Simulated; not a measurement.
# MgTe, response to strain

Take MgTe in the zinc blende structure (space group F-43m, No. 216; a = 6.509 Å) as the base. Axes: x, y, z lie along the cube axes.

Strains are applied to the cell and any free atomic positions relax; under biaxial strain the out-of-plane vector relaxes too.

All numbers come from DFT with PBE, PAW potentials and a 420 eV plane-wave cutoff, scalar-relativistic without spin-orbit coupling.

Notes on the quantities. energy relative to the base: free energy F; in-plane stress: mean in-plane stress (compression positive).

```csv
case,band gap,ratio −ε⊥/ε∥,energy relative to the base,in-plane stress
base,2.33 eV,–,0 meV/atom,–
"biaxial strain −2.00 %, plane normal [001], relaxed out of plane",2.34 eV,1.26,+3.2 meV/atom,+0.8 GPa
"biaxial strain −1.50 %, plane normal [001], relaxed out of plane",2.34 eV,1.27,+1.8 meV/atom,+0.6 GPa
"biaxial strain −1.00 %, plane normal [001], relaxed out of plane",2.34 eV,1.27,+0.8 meV/atom,+0.4 GPa
"biaxial strain −0.50 %, plane normal [001], relaxed out of plane",2.33 eV,–,+0.2 meV/atom,+0.2 GPa
"biaxial strain +0.50 %, plane normal [001], relaxed out of plane",2.29 eV,–,+0.2 meV/atom,-0.2 GPa
"biaxial strain +1.00 %, plane normal [001], relaxed out of plane",2.26 eV,1.34,+0.8 meV/atom,-0.3 GPa
"biaxial strain +1.50 %, plane normal [001], relaxed out of plane",[?],[?],+1.7 meV/atom,-0.5 GPa
"biaxial strain +2.50 %, plane normal [001], relaxed out of plane",2.15 eV,1.37,[?],-0.8 GPa
"biaxial strain +3.00 %, plane normal [001], relaxed out of plane",2.12 eV,1.38,+6.4 meV/atom,-1.0 GPa
```

Problem. Fill in the withheld entries from the trend.

Solution. 
- biaxial strain +1.50 %, plane normal [001], relaxed out of plane, band gap: 2.22 eV
- biaxial strain +1.50 %, plane normal [001], relaxed out of plane, ratio −ε⊥/ε∥: 1.35
- biaxial strain +2.50 %, plane normal [001], relaxed out of plane, energy relative to the base: +4.5 meV/atom

Spin-orbit coupling, missing from the scalar runs, can matter with Te. Stability against distortions was not tested.
